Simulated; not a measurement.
**Effect of pressure 30 GPa on CoSi**

The reference is CoSi (space group P2_13, No. 198; a = 4.431 Å; non-magnetic).

It is then changed as follows: cell and atoms relaxed at a pressure of 30 GPa.

Computed with Kohn–Sham DFT with the PBE functional, run with PAW and 420 eV plane waves, scalar-relativistic without spin-orbit coupling, earlier PAW set. Settings: 11×11×11 k-points, 0.05 eV Fermi–Dirac smearing.

```tsv
quantity	base	changed	shift
volume per atom	10.88 Å³	9.78 Å³	-1.10 Å³
density	6.64 g/cm³	7.39 g/cm³	+0.75 g/cm³
lattice parameter a	4.431 Å	4.277 Å	-0.154 Å
shortest interatomic distance	2.317 Å	2.248 Å	-0.069 Å
enthalpy H = E + PV relative to the base's energy	–	+1.92 eV/atom	–
band gap	zero	zero	–
```

Final structure:

```yaml
crystal:
  lattice:
    - [4.27662, 0.00000, 0.00000]
    - [0.00000, 4.27662, 0.00000]
    - [0.00000, 0.00000, 4.27662]
  atoms:
    - { symbol: Co, position: [0.14779, 0.14779, 0.14779] }
    - { symbol: Co, position: [0.64779, 0.35221, 0.85221] }
    - { symbol: Co, position: [0.85221, 0.64779, 0.35221] }
    - { symbol: Co, position: [0.35221, 0.85221, 0.64779] }
    - { symbol: Si, position: [0.84434, 0.84434, 0.84434] }
    - { symbol: Si, position: [0.34434, 0.65566, 0.15566] }
    - { symbol: Si, position: [0.15566, 0.34434, 0.65566] }
    - { symbol: Si, position: [0.65566, 0.15566, 0.34434] }
```

Load acts through the strain it causes; cell and atoms are relaxed under it. Whether these cells are dynamically stable was not tested. Competing high-pressure phases were not computed. Seeded moments were not kept for the base. All final runs are without spin polarisation. CoSi is a semimetal: its filled and empty bands overlap in both cells, so the zero gap is expected.
